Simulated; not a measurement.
BN, pressure series

Base system: BN in the h-BN type structure (space group P6_3/mmc, No. 194; a = 2.500 Å, c = 6.412 Å).

Cell and atoms are relaxed at each pressure.

All numbers come from PBEsol-D3(BJ) (plane waves to 420 eV, PAW, scalar-relativistic without spin-orbit coupling).

Notes on the quantities. enthalpy: H = E + PV relative to the base's energy. width of the top valence band: of the highest filled band alone, read at sampled k-points; small unevenness between rows, such as the bump at 1.8 GPa, can come from this sampling.

```tsv
case	smallest direct gap	enthalpy	width of the top valence band	lattice parameter a
base	4.49 eV	–	3.30 eV	250.0 pm
P = −1 GPa	4.59 eV	-0.06 eV/atom	3.27 eV	250.3 pm
P = 1.8 GPa	4.35 eV	+0.10 eV/atom	3.54 eV	249.7 pm
P = 4.2 GPa	4.27 eV	+0.22 eV/atom	3.45 eV	?
P = 9 GPa	4.24 eV	+0.45 eV/atom	3.52 eV	?
P = 18 GPa	4.26 eV	+0.85 eV/atom	3.63 eV	247.3 pm
P = 30 GPa	4.34 eV	+1.36 eV/atom	?	246.0 pm
P = 45 GPa	4.41 eV	?	3.95 eV	244.8 pm
P = 60 GPa	4.58 eV	+2.50 eV/atom	4.16 eV	243.5 pm
```

Question: Some entries are withheld; estimate them.

Answer: 
- P = 4.2 GPa, lattice parameter a: 249.2 pm
- P = 9 GPa, lattice parameter a: 248.5 pm
- P = 30 GPa, width of the top valence band: 3.78 eV
- P = 45 GPa, enthalpy: +1.95 eV/atom

Each relaxation kept the symmetry of its starting cell; stability was not tested. The cell may lie outside the range where this phase exists.

The program is a quantum-chemistry and plane-wave code.
